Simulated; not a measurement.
Base system: PbTiO$_{3}$ (space group P4mm, No. 99; a = 3.8604 Å, c = 4.2601 Å). Axes: x, y, z lie along a, b, c of the conventional cell.

Structures relaxed with PBEsol/PAW, no SOC.

Base:

Simulated powder pattern, Cu Kα1, λ = 1.54056 Å (kinematic, ideal powder, no thermal factors, no anomalous dispersion; the 10 strongest lines at most, above 2 %, up to 2θ = 90°):

| 2θ (°) | I/Imax (%) | hkl |
|---|---|---|
| 20.83 | 25 | (001) |
| 23.02 | 34 | (100) |
| 31.24 | 100 | (101) |
| 32.78 | 43 | (110) |
| 39.16 | 36 | (111) |
| 47.04 | 25 | (200) |
| 48.79 | 15 | (102) |
| 54.61 | 22 | (112) |
| 57.56 | 36 | (211) |
| 65.17 | 14 | (202) |

Perturbation: the symmetric strain tensor [-0.0079 0.0048 0.0104; 0.0048 0.0181 -0.0076; 0.0104 -0.0076 -0.0020]; the atoms relax in the strained cell.

After the change:

Simulated powder pattern, Cu Kα1, λ = 1.54056 Å (kinematic, ideal powder, no thermal factors, no anomalous dispersion; the 10 strongest lines at most, above 2 %, up to 2θ = 90°):

| 2θ (°) | d (Å) | I/Imax (%) | hkl |
|---|---|---|---|
| 20.88 | 4.251 | 95 | (001) |
| 22.61 | 3.930 | 69 | (010) |
| 23.21 | 3.829 | 65 | (100) |
| 30.72 | 2.908 | 100 | (0 1 -1) |
| 31.08 | 2.875 | 98 | (101) |
| 31.20 | 2.864 | 96 | (011) |
| 31.75 | 2.816 | 92 | (1 0 -1) |
| 32.46 | 2.756 | 84 | (110) |
| 32.79 | 2.729 | 82 | (1 -1 0) |
| 46.16 | 1.965 | 51 | (020) |

The indices refer to the base's conventional cell; one index is shown for lines that coincide. The space group is now P1 (No. 1).

No phonon test of stability was made. The final runs are not spin-polarised.
